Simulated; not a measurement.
Consider the following.

```
CdO
1.0
   -0.03803     2.38071     2.39287
    2.35747    -0.02265     2.37749
    2.33184     2.33970     0.00298
O Cd
1 1
Direct
  0.00000   0.00000   0.00000
  0.50000   0.50000   0.50000
```

No spin polarisation.

The values are results of PBE (plane waves to 420 eV, PAW, no SOC), earlier PAW set, not measurements. k-mesh 12×12×12 (Γ-centred); smearing 0.05 eV (Fermi–Dirac).

Question: What band gap does the calculation give?

Answer: Zero.

Question: What space group does the calculation give?

Answer: P-1 (No. 2).

Question: What is the computed pressure (mean of the normal stresses, compression positive)?

Answer: 1.9 GPa.

A case with no gap was solved on a k-mesh chosen for an insulator, which is coarse for it. The cells carry an imposed strain or load. No phonon test of stability was made. All final runs are without spin polarisation. The cell was made from CdO in the rock salt structure (space group Fm-3m, No. 225) by this change: strain tensor (xx, yy, zz, yz, xz, xy) = (−0.86, −0.53, −0.02, +0.39, −0.26, −1.34) %. The zero or small gap of CdO can change with the level of theory.

The program is an electronic-structure code.
